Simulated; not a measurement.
Total energies of slabs of the (100) face of rock-salt PbTe (21.590 Å² a face), relaxed in the 1x1 cell at growing thickness on one mesh; they count from the potentials' own zero. For a series of one composition E(N) = N·e + 2γA once the faces are apart.

Calculation: PBE (plane waves to 420 eV, PAW).

```tsv
slab	atoms N	E (eV)
4 atoms	4	-37774.071
6 atoms	6	?
8 atoms	8	-75548.367
10 atoms	10	-94435.475
12 atoms	12	-113322.713
14 atoms	14	-132209.870
18 atoms	18	-169984.250
```

### Question
Fit a straight line y = a·x + b by least squares to the 6 complete rows (x: atoms N; y: E (eV)).

### Answer
the means are x̄ = 11.0000000 and ȳ = -103879.12433; Σ(x − x̄)² = 118.00 and Σ(x − x̄)(y − ȳ) = -1114343.00, so a = -9443.58475 and b = ȳ − a·x̄ = 0.3079. The largest residual is 0.0646. The slope only estimates the bulk energy an atom, and the intercept gives γ = b/2A = 0.11 J/m² (1 eV/Å² = 16.02 J/m²). The thickest slab against a separate bulk run gives 0.16 J/m². The fitted γ is too low because the thinnest slabs are not yet on the line: their faces still interact, and a small error in the slope shifts the intercept strongly.

### Question
What does the line predict for the withheld row, 6 atoms, and what did the calculation give?

### Answer
the line gives -56661.201; the calculation gave -56661.028, a miss of 0.173, larger than any residual of the fitted rows. This slab has three layers, and thin slabs with an odd number of layers lie higher against the bulk than those with an even number.
